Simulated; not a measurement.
## Response to strain in WC

Start from WC (space group P-6m2, No. 187; a = 2.884 Å, c = 2.812 Å; relaxed with 0.1 eV smearing). Axes: x lies along a and z along c of the hexagonal cell.

Strains are applied to the cell and any free atomic positions relax.

Level of theory: DFT with LDA, PAW potentials and a 420 eV plane-wave cutoff, no spin-orbit coupling.

Candidates:
(a) tensor shear ε_xz = +1.43 %
(b) tensor shear ε_xz = +1.71 %
(c) tensor shear ε_xz = +1.14 %
(d) tensor shear ε_xz = +0.86 %

Notes on the quantities. energy relative to the base: free energy F.

Q: Order them by energy relative to the base, lowest first.

A: (d) tensor shear ε_xz = +0.86 % (+3.1 meV/atom), (c) tensor shear ε_xz = +1.14 % (+5.4 meV/atom), (a) tensor shear ε_xz = +1.43 % (+8.5 meV/atom), (b) tensor shear ε_xz = +1.71 % (+12 meV/atom)

Whether these cells are dynamically stable was not tested. The final runs are not spin-polarised.
